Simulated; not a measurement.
Consider a 16-atom cell of (Cd,Sn)S started in the rock salt structure, site fractions Cd 0.500, Sn 0.500, short-range order -0.17 among the nearest mixed sites of the first mixed sublattice (0 is random, a negative value favours unlike neighbours), space group Imma at the end, an ordered arrangement that its symmetry holds. Its relaxed structure:

```xyz
16
Lattice="0.0000 5.6904 5.6904 5.6731 0.0144 5.6760 5.6731 5.6760 0.0144" Properties=species:S:1:pos:R:3 pbc="T T T"
Cd     0.0000     0.0000     0.0000
Cd     2.8366     2.8380     0.0072
Sn     2.8366     0.0072     2.8380
Sn     5.6731     2.8452     2.8452
Sn     0.0000     2.8452     2.8452
Cd     2.8366     5.6832     2.8524
Sn     2.8366     2.8524     5.6832
Cd     5.6731     5.6904     5.6904
S      2.8366     2.8998     2.7906
S      5.6110     5.6832     2.8524
S      5.7352     2.8524     5.6832
S      8.5097     5.6172     5.7635
S      2.8366     5.7635     5.6172
S      5.6110     8.5283     5.6976
S      5.7352     5.6976     8.5283
S      8.5097     8.4809     8.5902
```

The numbers are results of PBE (plane waves to 420 eV, PAW), not measurements. Spin–orbit coupling is left out. Its k-point mesh 4×4×4, Fermi–Dirac width 0.01 eV.

Question: Work out the alloy's volume per atom and bond lengths from the relaxed structure above, and predict its gap.

Answer: 
- volume per atom: 22.85 Å³
- Cd–S bonds (within 1.22 times the sum of covalent radii): 2.807 Å on average, from 2.766 to 2.839 (24)
- S–Sn bonds (within 1.22 times the sum of covalent radii): 2.870 Å on average, from 2.838 to 2.912 (24)
- PBE gap over the mesh and listed points off it: closed or nearly so
